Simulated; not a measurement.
Start from HgSe in the zinc blende structure (space group F-43m, No. 216; a = 6.1835 Å). Axes: x, y, z lie along the cube axes.

Calculations: r2SCAN (PAW, no spin-orbit coupling).

Strains are applied to the cell and any free atomic positions relax; under biaxial strain the out-of-plane vector relaxes too.

One change was made to it. Results:

```json
[
 {"quantity": "energy relative to the base (free energy F)", "base": "0 meV/atom", "after": "+4.8 meV/atom"},
 {"quantity": "pressure", "base": "0.0 GPa", "after": "-1.5 GPa"},
 {"quantity": "band gap", "base": "zero", "after": "zero"}
]
```

Task: Which change produced these results?
A. uniaxial strain ε_zz = +0.62 %
B. isotropic strain +1.10 %
C. biaxial strain +1.77 %, plane normal [001], relaxed out of plane

Result: B, isotropic strain +1.10 %. For comparison, the energy relative to the base in the other runs: uniaxial strain ε_zz = +0.62 % gives +0.2 meV/atom; biaxial strain +1.77 %, plane normal [001], relaxed out of plane gives +2.0 meV/atom.

A case with no gap was solved on a k-mesh chosen for an insulator, which is coarse for it. Spin-orbit coupling, missing from the scalar runs, can matter with Hg. No phonon test of stability was made. The final runs are not spin-polarised. Gaps under 0.05 eV, about the width of the smearing, are given as zero. A zero or small gap of HgSe can be the functional's error rather than a property of the material.
